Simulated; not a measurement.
Unnamed-code run on Re₃Os (P6_3/mmc, 8 atoms in the cell): self-consistent single point

Method: PBEsol, PAW files made with PBE (plane waves; the unnamed code).

The input file:

Unnamed-code input:
```yaml
# Re3Os
crystal:
  lattice:
    - [5.531020, 0.000000, 0.000000]
    - [-2.765510, 4.790004, 0.000000]
    - [0.000000, 0.000000, 4.413340]
  atoms:
    - { symbol: Re, position: [0.834540, 0.165460, 0.750000] }
    - { symbol: Re, position: [0.165460, 0.834540, 0.250000] }
    - { symbol: Re, position: [0.669080, 0.834540, 0.250000] }
    - { symbol: Re, position: [0.330920, 0.165460, 0.750000] }
    - { symbol: Re, position: [0.834540, 0.669080, 0.750000] }
    - { symbol: Re, position: [0.165460, 0.330920, 0.250000] }
    - { symbol: Os, position: [0.666667, 0.333333, 0.250000] }
    - { symbol: Os, position: [0.333333, 0.666667, 0.750000] }
basis:
  ecutwfc: 420.0
kpoints:
  mp_grid: { grid: [4, 4, 5] }
hamiltonian:
  xc: pbesol
  pseudopotentials: { paw: { folder: ./paw }, kind: paw }
scf:
  occupations: { method: gaussian, width: 0.136 }
output:
  forces: true
  eigenvalues: true
  stress: true
```

Output (repeated stretches shortened):

```
WARN the atoms were moved onto the symmetric positions of the space group found under crystal.symmetry.tolerance 1.0e-5 (fractional …
WARN dft: RAYON_NUM_THREADS=1 ignored (pool sized by the plan → 1); use --threads N
Pseudopotentials: kind: paw
Pseudopotential: Re, paw, valence charge 15
Pseudopotential: Os, paw, valence charge 16
Crystal: 8 atoms, lattice volume = 116.925 Å³
Basis set: ecut = 420 eV, 2283 PW (Γ), exchange–correlation on 80×80×60 points (8 copies of the dense FFT grid, shifted against one another)
Bands: 74, of which v1, the nominal top of the filled ones, is band 61 counted from 1 (60 counted from 0)
Symmetry: 24 space group operations
Space group: P63/mmc (ITA 194), of the structure as read, at distance tolerance 4.9e-5 Å
k-points: 12 of 80
PAW frozen core: Re, regenerated for the run's functional, and the local potential with it
PAW frozen core: Os, regenerated for the run's functional, and the local potential with it
Initial density: superposition of atomic densities (chi_scale 0.1, normalization cell, long waves kept (reshape's long-wave potential 0.00 eV rms))
Initial wavefunctions: pseudopotential atomic-orbital guess
Eigensolver: davidson
Functional: x = pbesol(κ = 0.804, μ = 0.12345679012345678), c = pbesol(β = 0.046)
SCF iter   1: F=—  HF=-86938.663203 eV  |F-HF|=—  |Δ(HF+E_count)|=         —  Δρ=9.20e-2  dr2=1.74e1  ethr=3.10e-3  ⟨swp⟩=5.0  Hψ=2700  notcnv=0
all-band conjugate gradients solve this SCF's bands
preconditioner: auto → Kerker (q_TF=auto, 2.748 Å⁻¹)
SCF iter   2: F=—  HF=-86936.318436 eV  |F-HF|=—  |Δ(HF+E_count)|=    2.34e0  Δρ=4.95e-2  dr2=5.18e0  ethr=3.10e-3  ⟨swp⟩=2.0  Hψ=1322  notcnv=0  defer=57
SCF iter   3: F=—  HF=-86935.406223 eV  |F-HF|=—  |Δ(HF+E_count)|=   9.12e-1  Δρ=5.86e-3  dr2=4.50e-2  ethr=3.10e-3  ⟨swp⟩=2.1  Hψ=1253  notcnv=0  defer=57
SCF iter   4: F=—  HF=-86935.394771 eV  |F-HF|=—  |Δ(HF+E_count)|=   1.15e-2  Δρ=2.12e-3  dr2=1.24e-2  ethr=3.69e-5  ⟨swp⟩=2.2  Hψ=1713  notcnv=0  defer=50
SCF iter   5: F=—  HF=-86935.393111 eV  |F-HF|=—  |Δ(HF+E_count)|=   1.66e-3  Δρ=3.67e-4  dr2=2.11e-4  ethr=1.02e-5  ⟨swp⟩=2.0  Hψ=1108  notcnv=0  defer=50
SCF iter   6: F=—  HF=-86935.393054 eV  |F-HF|=—  |Δ(HF+E_count)|=   5.72e-5  Δρ=8.34e-5  dr2=9.90e-6  ethr=1.73e-7  ⟨swp⟩=2.0  Hψ=1183  notcnv=0  defer=50
SCF iter   7: F=—  HF=-86935.393067 eV  |F-HF|=—  |Δ(HF+E_count)|=   1.26e-5  Δρ=1.05e-5  dr2=1.03e-7  ethr=8.11e-9  ⟨swp⟩=2.0  Hψ=1178  notcnv=0  defer=50
SCF iter   8: F=-86935.393067 eV  HF=-86935.393067 eV  |F-HF|=2.28e-9  |Δ(HF+E_count)|=   1.89e-8  Δρ=1.91e-6  dr2=3.85e-9  ethr=8.20e-11  ⟨swp⟩=9.8  Hψ=3259  notcnv=0
SCF 1 converged in 8 iterations: F = -86935.393067 eV  dr2 = 3.85e-9
SCF converged after 8 iterations
Free energy (F): -86935.393067 eV
Harris-Foulkes:  -86935.393067 eV  (|F-HF|=2.28e-9)
Internal energy: -86935.338393 eV  (E = F + TS)
E sigma→0 (E₀):  -86935.365730 eV
Entropy (-TS):   -0.054674 eV (-6.834 meV/atom)
Fermi energy:    24.142304 eV
--- Per-component energies (eV) ---
  E_band       = -600.791051
  E_kinetic    = 4119.117860
  E_local      = -6533.108108  (includes V_loc(G=0)·N_el)
  E_nonlocal   = 891.791795
  E_hartree    = 2289.243689
  E_xc         = -2590.717769
  E_vxc        = -2232.130019  (∫ρ·V_xc dr)
  E_paw        = -69284.871730  (= ΣΔE_a)
  E_vpaw       = -1424.954319  (= ΣTr[D̂ρ^β])
  E_aug_tail   = 0.001193  (compensation charges beyond the density's cutoff)
  E_ewald      = -15828.691278
  E_core_change = 1.895955  (= ΣΔE_core)
  E_smearing   = -0.054674  (= −TS)
  E_closure    = 0.000000  (closes the sum)
  Σ components = -86935.393067   (vs F -86935.393067, Δ=0.00e0)
--- Forces (eV/Å), atoms counted from 1 ---
  atom   1  Re    -0.00743232     0.00429105     0.00000000
  atom   2  Re     0.00743232    -0.00429105     0.00000000
  atom   3  Re    -0.00743232    -0.00429105     0.00000000
  atom   4  Re     0.00743232     0.00429105     0.00000000
  atom   5  Re    -0.00000000    -0.00858210     0.00000000
  atom   6  Re    -0.00000000     0.00858210     0.00000000
  atom   7  Os     0.00000000     0.00000000     0.00000000
  atom   8  Os    -0.00000000    -0.00000000     0.00000000
  max |Σ_I F_I| component: 1.50e-17 eV/Å
--- Stress (GPa, compression-positive) ---
       -6.376451       0.000000       0.000000
        0.000000      -6.376451       0.000000
        0.000000       0.000000      -5.931559
  P = ⅓ Tr σ = -6.2282 GPa (-62.282 kbar)
  The stress holds the Pulay correction. Without it, at fixed plane waves, as pw.x and ABINIT print it: P = -6.3196 GPa
--- Band table (eV; the first three rows and the last of 12) ---
  k-point 0: bands = ["-61.9182", "-61.9175", "-55.7835", "-55.7061", "-55.7061", "-55.6922", "-55.6609", "-55.6609", "-21.3413", "-21.3189", "-21.3189", "-21.3146", "-21.2938", "-21.2938", "-18.1302", "-18.0282", "-17.9104", "-17.7597", "-17.7597", [...]
  k-point 1: bands = ["-61.9181", "-61.9175", "-55.7749", "-55.7018", "-55.7018", "-55.7011", "-55.6652", "-55.6652", "-21.3354", "-21.3195", "-21.3195", "-21.3164", "-21.2987", "-21.2987", "-18.1109", "-18.0678", "-17.8873", "-17.8873", "-17.8138", [...]
  k-point 2: bands = ["-61.9179", "-61.9177", "-55.7523", "-55.7241", "-55.6905", "-55.6905", "-55.6765", "-55.6765", "-21.3256", "-21.3199", "-21.3177", "-21.3177", "-21.3094", "-21.3094", "-18.0803", "-18.0768", "-17.9316", "-17.9316", "-17.8872", [...]
  k-point 11: bands = ["-61.9178", "-61.9177", "-55.7331", "-55.7108", "-55.7078", "-55.6961", "-55.6844", "-55.6787", "-21.3232", "-21.3214", "-21.3021", "-21.2984", "-21.2923", "-21.2909", "-17.9618", "-17.9271", "-17.9140", "-17.9022", [...]
```

The run converged in 8 iterations.

The starting cell comes from a database of computed structures (which also holds hypothetical and non-ambient phases and stackings), without a prior relaxation at this level. Spin-orbit coupling is off. Spin polarisation is off. With a pressure of about -6 GPa the cell is away from its equilibrium volume at this level. The unnamed code's pressure includes its estimate of the finite-basis (Pulay) stress.
